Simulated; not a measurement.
**SiTe2: stacking variants**

Base system: SiTe2 in the CdI2 type structure (space group P-3m1, No. 164; a = 3.748 Å, c = 6.499 Å; a model cell; layered, stacked along the Cartesian z axis).

Each stacking is fully relaxed; a/√3 is a third of the long diagonal of a hexagonal layer's cell, and shifts in brackets are in units of the in-plane vectors.

All numbers come from PBE-D3(BJ) (PAW, no SOC).

Notes on the quantities. energy relative to the base: σ→0; to 0.01 eV only: unlike meshes or grids.

| case | energy relative to the base | shortest interatomic distance |
|---|---|---|
| base | 0.00 eV/atom | 2.711 Å |
| two layers a cell, second shifted by a/√3 one way, start P-3m1 | +0.02 eV/atom | 2.707 Å |
| one layer a cell, next layer shifted by a/√3 the other way, start R-3m | +0.04 eV/atom | 2.706 Å |
| two layers a cell, second turned by 180° and not shifted, start P6_3/mmc | +0.04 eV/atom | 2.706 Å |

Whether these cells are dynamically stable was not tested. The final runs are not spin-polarised.
